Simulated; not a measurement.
KZnF3, response to strain

Take KZnF3 in the cubic perovskite structure (space group Pm-3m, No. 221) as the base.

```yaml
crystal:
  lattice:
    - [4.12746, 0.00000, 0.00000]
    - [0.00000, 4.12746, 0.00000]
    - [0.00000, 0.00000, 4.12746]
  atoms:
    - { symbol: K, position: [0.00000, 0.00000, 0.00000] }
    - { symbol: Zn, position: [0.50000, 0.50000, 0.50000] }
    - { symbol: F, position: [0.50000, 0.00000, 0.50000] }
    - { symbol: F, position: [0.00000, 0.50000, 0.50000] }
    - { symbol: F, position: [0.50000, 0.50000, 0.00000] }
```

Cartesian axes are those of the cell as printed.

Strains are applied to the cell and any free atomic positions relax; under biaxial strain the out-of-plane vector relaxes too.

All numbers come from an electronic-structure code, PBE, PAW, cutoff 420 eV, no spin-orbit coupling.

| change | band gap | out-of-plane strain | electron mass | gap character |
|---|---|---|---|---|
| base | 3.71 eV | – | 0.44 mₑ (at Γ) | – |
| biaxial strain −3.00 %, plane normal [001], relaxed out of plane | 3.65 eV | +2.74 % | 0.45 mₑ (at Γ) | indirect, M → Γ |
| biaxial strain −2.40 %, plane normal [001], relaxed out of plane | 3.67 eV | +2.15 % | 0.45 mₑ (at Γ) | indirect, A → Γ |
| biaxial strain −1.80 %, plane normal [001], relaxed out of plane | [?] | [?] | 0.45 mₑ (at Γ) | indirect, A → Γ |
| biaxial strain −1.20 %, plane normal [001], relaxed out of plane | 3.69 eV | +1.03 % | 0.44 mₑ (at Γ) | indirect, A → Γ |
| biaxial strain −0.60 %, plane normal [001], relaxed out of plane | 3.70 eV | +0.51 % | 0.44 mₑ (at Γ) | indirect, A → Γ |

Task: Fill in the withheld entries from the trend.

Result: 
- biaxial strain −1.80 %, plane normal [001], relaxed out of plane, band gap: 3.68 eV
- biaxial strain −1.80 %, plane normal [001], relaxed out of plane, out-of-plane strain: +1.58 %

Effective masses come from finite differences of ±0.01 Å⁻¹. No phonon test of stability was made. Many cubic perovskites are stable only at high temperature; tilts and polar distortions were not tested. Labels are those of the standard path for the cell's own space group.
